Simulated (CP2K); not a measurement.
**Converging shifted k-point meshes: SiO2 (Cmm2, 6 atoms in the cell)**

```yaml
crystal:
  lattice:
    - [4.19254, 0.00000, 0.00000]
    - [0.00000, 4.19254, 0.00000]
    - [0.00000, 0.00000, 2.67801]
  atoms:
    - { symbol: Si, position: [0.00000, 0.00000, 0.01867] }
    - { symbol: Si, position: [0.50000, 0.50000, 0.50000] }
    - { symbol: O, position: [0.30600, 0.30600, 0.00000] }
    - { symbol: O, position: [0.80600, 0.19400, 0.50000] }
    - { symbol: O, position: [0.19400, 0.80600, 0.50000] }
    - { symbol: O, position: [0.69400, 0.69400, 0.00000] }
```

Level of theory: PBE, GPW, DZVP-MOLOPT-SR-GTH basis, GTH-PBE potentials (GTH_POTENTIALS) in CP2K.

Base settings: CUTOFF = 450 Ry; REL_CUTOFF = 50 Ry; SMEAR/METHOD = FERMI_DIRAC; ELECTRONIC_TEMPERATURE = 232.09 K; KPOINTS/SCHEME = MONKHORST-PACK 3 3 4; GAMMA_CENTERED = T; XC_FUNCTIONAL = PBE; Si/BASIS_SET = DZVP-MOLOPT-SR-GTH; Si/POTENTIAL = GTH-PBE-q4; O/BASIS_SET = DZVP-MOLOPT-SR-GTH.

In this ladder: GAMMA_CENTERED = default.

Shifted meshes do not hold Γ, so a gap read on them misses any band edge there.

Only quantities that move along the ladder and can be compared are tabulated.

The starting cell has typed, rounded lattice constants, without a prior relaxation at this level. Its lattice was rescaled by up to half a per cent. One atom was moved a little off its site on purpose. Values carry the incompleteness of an atom-centred basis. In the base run, with a pressure of about 8 GPa the cell is away from its equilibrium volume at this level. In the base run, forces exceed 1 eV/Å.

```csv
KPOINTS/SCHEME,free energy less the last step's (meV/atom),pressure (GPa),largest difference of a force vector from the last step's (eV/Å),gap on the mesh (eV)
MONKHORST-PACK 2 2 2,-115.82,6.62,0.078,8.462
MACDONALD 2 2 3 0 0 0.1666666667,-17.84,7.63,0.019,7.981
MACDONALD 3 3 4 0.1666666667 0.1666666667 0,-2.54,7.82,0.002,6.997
MACDONALD 3 3 5 0.1666666667 0.1666666667 0.1,-0.53,7.83,0.000,6.805
MACDONALD 4 4 5 0 0 0.1,-0.41,7.82,0.001,6.446
MONKHORST-PACK 4 4 6,-0.09,7.82,0.000,6.317
MACDONALD 5 5 7 0.1 0.1 0.07142857143,-0.02,7.82,0.000,6.032
MACDONALD 5 5 8 0.1 0.1 0,0.00,7.82,0.000,5.975
MACDONALD 6 6 9 0 0 0.05555555556,0.00,7.82,0.000,5.811
MONKHORST-PACK 6 6 10,0.00,7.82,0.000,5.781
MACDONALD 7 7 11 0.07142857143 0.07142857143 0.04545454545,0.00,7.82,0.000,5.680
MONKHORST-PACK 8 8 12,0.00,7.82,0.000,5.609
MACDONALD 8 8 13 0 0 0.03846153846,0.00,7.82,0.000,5.595
MACDONALD 9 9 14 0.05555555556 0.05555555556 0,0.00,7.82,0.000,5.547
MONKHORST-PACK 10 10 16,0.00,7.82,0.000,5.503
```

Coarsest KPOINTS/SCHEME that holds the free energy within 2 meV/atom of the last step, with all finer ones: MACDONALD 3 3 5 0.1666666667 0.1666666667 0.1; the step before is off by 2.5 meV/atom.

Coarsest KPOINTS/SCHEME that holds the forces within 0.01 eV/Å of the last step, with all finer ones: MACDONALD 3 3 4 0.1666666667 0.1666666667 0; the step before is off by 0.019 eV/Å.
